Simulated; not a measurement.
A self-consistent single point of SrCo2Si2 (I4/mmm, 5 atoms in the cell) with the unnamed code.

Method of the run: PBEsol with spin-orbit coupling, PAW files made with PBE (plane waves; the unnamed code).

```xyz
5
Lattice="-1.9529 1.9529 5.4344 1.9529 -1.9529 5.4344 1.9529 1.9529 -5.4344" Properties=species:S:1:pos:R:3 pbc="T T T"
Sr     0.0000     0.0000     0.0000
Co     0.0000     1.9529     2.7172
Co     1.9529     0.0000     2.7172
Si     0.0000     0.0000     7.0530
Si     0.0000     0.0000     3.8158
```

Reference input (self-consistent single point, DFT, PBEsol, plane waves, PAW files made with PBE): kpoints.mp_grid.grid = 9 9 9; hamiltonian.xc = pbesol; hamiltonian.pseudopotentials = {kind: paw} (the program's default PAW files); scf.occupations.method = fermi_dirac; scf.occupations.width = 0.1 eV. This run's input differs from it in these lines:

Unnamed-code input:
```diff
@@ -15,3 +15,6 @@
   xc: pbesol
-  pseudopotentials: { paw: { folder: ./paw }, kind: paw }
+  pseudopotentials: { paw: { folder: ./paw }, kind: paw_fr }
+magnetization:
+  noncollinear: true
+  spin_orbit: true
 scf:
```

The program printed (abridged):

```
SCF iter   1: F=—  HF=-14925.685197 eV  |F-HF|=—  |Δ(HF+E_count)|=         —  Δρ=7.07e-2  dr2=2.97e0  dr2_m=0.00e0 (ungated)  ethr=3.10e-3  |M|=0.00e0 ∫|m|=0.00e0 μB  |m|>n=0.0e0 m-floor=0.0e0 τ_xc=0.0e0  β_m=0.30  ⟨swp⟩=9.2  Hψ=13066  notcnv=0  defer=18
all-band conjugate gradients solve this SCF's bands
preconditioner: auto → Kerker (q_TF=auto, 2.524 Å⁻¹)
spin=Noncollinear: Kerker preconditioning applied to the charge; magnetization (m_x, m_y, m_z) channels mix plain (no charge-response kernel on spin).
   [... lines left out ...]
SCF iter  11: F=—  HF=-14925.213983 eV  |F-HF|=—  |Δ(HF+E_count)|=   1.04e-7  Δρ=1.86e-5  dr2=3.16e-7  dr2_m=0.00e0 (ungated)  ethr=1.63e-9  |M|=0.00e0 ∫|m|=0.00e0 μB  |m|>n=0.0e0 m-floor=0.0e0 τ_xc=0.0e0  β_m=0.99  ⟨swp⟩=2.1  Hψ=3233  notcnv=0  defer=108
SCF iter  12: F=-14925.213982 eV  HF=-14925.213983 eV  |F-HF|=7.10e-8  |Δ(HF+E_count)|=   2.35e-8  Δρ=9.82e-6  dr2=7.77e-8  dr2_m=0.00e0 (ungated)  ethr=1.92e-10  |M|=0.00e0 ∫|m|=0.00e0 μB  |m|>n=0.0e0 m-floor=0.0e0 τ_xc=0.0e0  ⟨swp⟩=9.5  Hψ=9977  notcnv=0
SCF 1 converged in 12 iterations: F = -14925.213982 eV  dr2 = 7.77e-8
Magnetization: |M| = 0.0000 μB,  M = (+0.0000, +0.0000, +0.0000) μB
Absolute magnetization: 0.0000 μB (∫|m|)
  site 0: m = (+0.0000, +0.0000, +0.0000) μB, |m| = 0.0000 μB  (R = 1.32 Å)
  site 1: m = (+0.0000, +0.0000, +0.0000) μB, |m| = 0.0000 μB  (R = 0.92 Å)
  site 2: m = (+0.0000, +0.0000, +0.0000) μB, |m| = 0.0000 μB  (R = 0.92 Å)
  site 3: m = (+0.0000, +0.0000, +0.0000) μB, |m| = 0.0000 μB  (R = 0.92 Å)
  site 4: m = (+0.0000, +0.0000, +0.0000) μB, |m| = 0.0000 μB  (R = 0.92 Å)
Free energy (F): -14925.213982 eV
Internal energy: -14925.135933 eV  (E = F + TS)
E sigma→0 (E₀):  -14925.174958 eV
Entropy (-TS):   -0.078049 eV (-15.610 meV/atom)
Fermi energy:    11.539747 eV
--- Forces (eV/Å), atoms counted from 1 ---
   [... lines left out ...]
  atom   5  Si     0.00000000     0.00000000     0.15560799
--- Stress (GPa, compression-positive) ---
       -1.711291       0.000000       0.000000
        0.000000      -1.711291      -0.000000
        0.000000       0.000000      -2.361034
  P = ⅓ Tr σ = -1.9279 GPa (-19.279 kbar)
  The stress holds the Pulay correction. Without it, at fixed plane waves, as pw.x and ABINIT print it: P = -1.9778 GPa
```

The run converged in 12 iterations. No starting moments were set, so the program held the magnetization at zero: the zero moments are imposed, and a magnetic state was not tried. Against the reference run the pressure hardly changes (-1.94 to -1.93 GPa) and the largest force moves little (0.153 to 0.156 eV/Å).

The starting cell comes from a database of computed structures (which also holds hypothetical and non-ambient phases and stackings), without a prior relaxation at this level. The unnamed code's pressure includes its estimate of the finite-basis (Pulay) stress.

Cost on one core of a shared machine: roughly 2 min.
